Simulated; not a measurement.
```
CELL_PARAMETERS angstrom
      3.80363     0.00000     0.00000
      1.90181     3.29404     0.00000
      1.90181    -1.09801     3.08411
ATOMIC_POSITIONS crystal
  Zn 0.00085 0.99957 0.99872
  S  0.49915 0.25043 0.75128
```

No spin polarisation.

The values are results of plane-wave PAW DFT at the PBEsol level (unnamed code 420 eV), no spin-orbit coupling, not measurements. k-mesh 11×11×11 (Γ-centred); smearing 0.05 eV (Fermi–Dirac).

Problem. Estimate the valence-band top at Γ (three highest levels, from the VBM).

Solution. 0.00, -0.04, -0.04 eV.

Problem. What is the computed electron mass?

Solution. 0.17 mₑ (at Γ).

Problem. Estimate the gap character.

Solution. Direct at Γ.

Problem. Predict the mean in-plane stress (compression positive).

Solution. -0.7 GPa.

The cells carry an imposed strain or load. Effective masses come from finite differences of ±0.01 Å⁻¹. No phonon test of stability was made. The cell was made from ZnS in the zinc blende structure (space group F-43m, No. 216) by this change: biaxial strain +0.42 %, plane normal [111], relaxed out of plane.
